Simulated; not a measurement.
The parent structure is ZrB2 (space group P6/mmm, No. 191; a = 3.171 Å, c = 3.542 Å; relaxed with 0.1 eV smearing). Axes: x lies along a and z along c of the hexagonal cell.

Calculations: PBE, PAW, 420 eV (without spin-orbit coupling).

For the base:

The pressure is 0.0 GPa. The shortest interatomic distance is 183.1 pm.

It is then changed as follows: tensile biaxial strain of 2.00 % in the plane normal to [001], as in epitaxy on a mismatched substrate; the out-of-plane cell vector and the atoms relax.

What does the calculation give for the out-of-plane strain after the change?

The out-of-plane strain comes out as -1.09 %.

What does the calculation give for the pressure after the change?

The pressure (mean of the normal stresses, compression positive) goes from zero to -6.8 GPa.

Stability against distortions was not tested. The final runs are not spin-polarised.
